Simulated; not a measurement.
Step 3 of a relaxation of a melt-quenched model of amorphous Hf22O44 on bcc Mo (110). It is a model cell: composition and starting density were chosen by hand.

```
CELL_PARAMETERS angstrom
      9.48245     0.00000     0.00000
      0.00000     8.94014     0.00000
      0.00000     0.00000    19.16610
ATOMIC_POSITIONS crystal
  Mo 0.01746 0.99581 0.00890
  Mo 0.18072 0.24863 0.99925
  Mo 0.02248 0.50012 0.01194
  Mo 0.18597 0.74871 0.01050
  Mo 0.35381 0.99872 0.00505
  Mo 0.51651 0.24668 0.01416
  Mo 0.35219 0.49633 0.01526
  Mo 0.51652 0.74128 0.00030
  Mo 0.68244 0.99633 0.01237
  Mo 0.84970 0.23870 0.01288
  Mo 0.69407 0.48920 0.00665
  Mo 0.85256 0.75265 0.01520
  Mo 0.18305 0.99742 0.12217
  Mo 0.01646 0.24580 0.12270
  Mo 0.18392 0.49578 0.12291
  Mo 0.01740 0.74633 0.12441
  Mo 0.51662 0.99430 0.12326
  Mo 0.34822 0.24430 0.12347
  Mo 0.51968 0.49739 0.12460
  Mo 0.35127 0.74909 0.12256
  Mo 0.84846 0.99449 0.12599
  Mo 0.68074 0.24452 0.12636
  Mo 0.84871 0.49476 0.12348
  Mo 0.68261 0.74617 0.12349
  Mo 0.01896 0.99906 0.23990
  Mo 0.18438 0.24524 0.23979
  Mo 0.01673 0.49471 0.23996
  Mo 0.18169 0.74818 0.23899
  Mo 0.34854 0.99630 0.24097
  Mo 0.51472 0.24213 0.24058
  Mo 0.35122 0.49461 0.23956
  Mo 0.51813 0.74761 0.23784
  Mo 0.68176 0.99507 0.24356
  Mo 0.84955 0.24391 0.24100
  Mo 0.68084 0.49619 0.23955
  Mo 0.84901 0.74983 0.24071
  Mo 0.18595 0.99403 0.36019
  Mo 0.02036 0.25123 0.35372
  Mo 0.18410 0.49864 0.35365
  Mo 0.02359 0.74578 0.34949
  Mo 0.51155 0.98581 0.36216
  Mo 0.34638 0.24508 0.34991
  Mo 0.51742 0.49910 0.35222
  Mo 0.34698 0.74004 0.34581
  Mo 0.85095 0.00025 0.35535
  Mo 0.67067 0.25216 0.35566
  Mo 0.85423 0.49562 0.34973
  Mo 0.69393 0.73813 0.35914
  Hf 0.09860 0.28549 0.71939
  Hf 0.68834 0.91436 0.50407
  Hf 0.54850 0.44408 0.54263
  Hf 0.04148 0.70332 0.79182
  Hf 0.91212 0.64213 0.52730
  Hf 0.54872 0.17628 0.85898
  Hf 0.83640 0.25395 0.48826
  Hf 0.18804 0.58593 0.61653
  Hf 0.83022 0.98890 0.80435
  Hf 0.80897 0.44966 0.66820
  Hf 0.32023 0.81239 0.48723
  Hf 0.93132 0.35447 0.87146
  Hf 0.55285 0.10068 0.65710
  Hf 0.21799 0.19428 0.54257
  Hf 0.43747 0.83395 0.82236
  Hf 0.15730 0.07279 0.86309
  Hf 0.67074 0.59803 0.83586
  Hf 0.50063 0.72902 0.64711
  Hf 0.21974 0.94237 0.67821
  Hf 0.27191 0.49244 0.87332
  Hf 0.47334 0.41710 0.73251
  Hf 0.88918 0.01694 0.63663
  O  0.87532 0.84469 0.56616
  O  0.59342 0.90644 0.60098
  O  0.35407 0.10143 0.62176
  O  0.79226 0.44523 0.54788
  O  0.98493 0.17468 0.80643
  O  0.09365 0.06524 0.61553
  O  0.74496 0.71251 0.46204
  O  0.17235 0.71364 0.70543
  O  0.04141 0.28098 0.49743
  O  0.98554 0.90953 0.71999
  O  0.69025 0.44023 0.75872
  O  0.59116 0.32672 0.63897
  O  0.82071 0.73998 0.80390
  O  0.37802 0.33008 0.51774
  O  0.43012 0.90527 0.71670
  O  0.52433 0.70165 0.89722
  O  0.17338 0.35763 0.62755
  O  0.83904 0.03562 0.45324
  O  0.30039 0.80221 0.59749
  O  0.15916 0.29220 0.89458
  O  0.75781 0.19047 0.86101
  O  0.67669 0.61600 0.63613
  O  0.97082 0.58042 0.62661
  O  0.02193 0.89994 0.85516
  O  0.62243 0.95624 0.83666
  O  0.12926 0.65235 0.51692
  O  0.25817 0.41806 0.76866
  O  0.50977 0.65142 0.75832
  O  0.05270 0.55002 0.87627
  O  0.36574 0.02797 0.87156
  O  0.21534 0.00457 0.48022
  O  0.74129 0.12081 0.56615
  O  0.25349 0.71441 0.83745
  O  0.49479 0.93967 0.46223
  O  0.90861 0.24778 0.66577
  O  0.39388 0.52536 0.64543
  O  0.73558 0.02907 0.71217
  O  0.50297 0.19267 0.75438
  O  0.47642 0.40210 0.84929
  O  0.47636 0.65174 0.52873
  O  0.63456 0.33285 0.45311
  O  0.96984 0.46506 0.75688
  O  0.76707 0.47818 0.90762
  O  0.21347 0.09792 0.75708
```

Method: PBE, scalar-relativistic without spin-orbit coupling (plane waves to 420 eV, PAW). Sampling: a 2×2×1 Γ-centred mesh; Fermi-Dirac width 0.1 eV; no spin polarisation.

### Question
What forces act on the atoms?

### Answer

```tsv
atom	Fx	Fy	Fz
Mo1	0.02	0.02	-0.01
Mo2	-0.09	0.07	1.22
Mo3	0.29	0.26	0.05
Mo4	0.06	0.10	0.12
Mo5	0.00	0.06	-0.56
Mo6	0.03	0.11	0.37
Mo7	0.18	0.13	0.81
Mo8	0.18	-0.08	0.95
Mo9	0.02	-0.21	0.00
Mo10	-0.13	-0.20	0.32
Mo11	-0.19	-0.10	1.07
Mo12	0.00	0.02	0.06
Mo13	-0.03	0.11	-0.11
Mo14	0.03	-0.08	-0.21
Mo15	-0.08	-0.14	-0.04
Mo16	-0.03	0.09	-0.17
Mo17	-0.02	-0.02	-0.23
Mo18	-0.03	-0.07	0.02
Mo19	-0.14	0.16	0.13
Mo20	-0.18	0.08	-0.15
Mo21	0.05	0.09	-0.26
Mo22	0.18	0.14	-0.15
Mo23	0.13	-0.01	-0.03
Mo24	0.09	-0.08	-0.17
Mo25	-0.07	-0.05	0.02
Mo26	-0.12	-0.02	0.22
Mo27	-0.03	-0.03	0.10
Mo28	-0.02	-0.01	-0.02
Mo29	0.02	-0.02	-0.12
Mo30	0.07	-0.02	0.16
Mo31	-0.10	0.01	-0.05
Mo32	0.06	0.07	0.16
Mo33	0.05	-0.11	-0.22
Mo34	0.05	0.01	0.00
Mo35	0.12	0.01	0.15
Mo36	0.09	-0.16	0.02
Mo37	-0.06	0.14	0.11
Mo38	0.25	0.18	0.21
Mo39	-0.02	0.07	0.09
Mo40	0.09	0.10	0.02
Mo41	0.18	0.24	-1.27
Mo42	-0.02	-0.03	-0.11
Mo43	0.05	0.02	-0.07
Mo44	-0.13	-0.19	-0.61
Mo45	0.12	-0.19	-1.14
Mo46	0.04	-0.52	-0.99
Mo47	0.21	-0.01	-0.15
Mo48	-0.15	0.16	-0.86
Hf49	0.17	0.00	0.43
Hf50	0.62	0.13	0.07
Hf51	-0.01	0.20	0.02
Hf52	0.17	-0.02	0.15
Hf53	0.35	-0.23	-0.60
Hf54	0.04	-0.02	0.73
Hf55	0.15	0.50	-0.08
Hf56	-0.20	0.22	-0.14
Hf57	0.09	0.12	0.64
Hf58	0.23	-0.05	0.04
Hf59	-0.18	-1.09	0.05
Hf60	0.44	-0.94	-0.21
Hf61	0.04	0.06	0.17
Hf62	0.12	0.35	0.00
Hf63	-0.32	0.55	-0.16
Hf64	-0.43	-0.60	0.19
Hf65	0.05	0.00	-0.58
Hf66	-0.10	0.28	0.00
Hf67	-0.02	0.01	0.23
Hf68	0.07	0.10	0.44
Hf69	-0.32	-0.46	0.39
Hf70	-0.05	0.03	-0.04
O71	-0.19	0.16	0.09
O72	-0.28	-0.10	-0.10
O73	0.00	0.03	-0.19
O74	-0.06	-0.08	0.15
O75	0.05	0.14	-0.15
O76	-0.11	-0.06	-0.20
O77	-0.12	-0.17	0.74
O78	0.08	0.04	-0.02
O79	0.06	-0.18	-0.38
O80	-0.02	-0.03	0.01
O81	0.17	0.10	0.21
O82	0.00	-0.05	0.11
O83	-0.12	-0.16	0.10
O84	-0.17	-0.15	-0.09
O85	0.08	-0.06	-0.03
O86	-0.04	-0.04	-0.93
O87	0.02	-0.05	-0.26
O88	0.28	-0.20	1.63
O89	-0.14	-0.10	0.53
O90	0.23	0.27	-1.22
O91	0.13	0.15	-0.03
O92	-0.15	-0.04	-0.02
O93	0.02	-0.07	0.14
O94	-0.19	-0.23	-0.06
O95	0.00	-0.26	-0.08
O96	-0.05	-0.05	0.33
O97	0.01	-0.35	-0.59
O98	0.04	0.08	0.19
O99	-0.48	0.03	0.44
O100	0.18	-0.24	0.09
O101	-0.20	0.33	-0.25
O102	-0.25	-0.23	0.29
O103	-0.05	0.23	-0.06
O104	-0.16	0.36	1.53
O105	-0.07	0.05	-0.03
O106	0.09	0.05	-0.27
O107	-0.10	-0.04	-0.12
O108	-0.19	0.20	-0.49
O109	0.34	0.34	-0.40
O110	0.18	0.03	0.02
O111	-0.40	0.59	0.64
O112	-0.02	0.24	-0.17
O113	-0.37	0.24	-0.97
O114	0.04	0.04	-0.53
```
(forces in eV/Å)
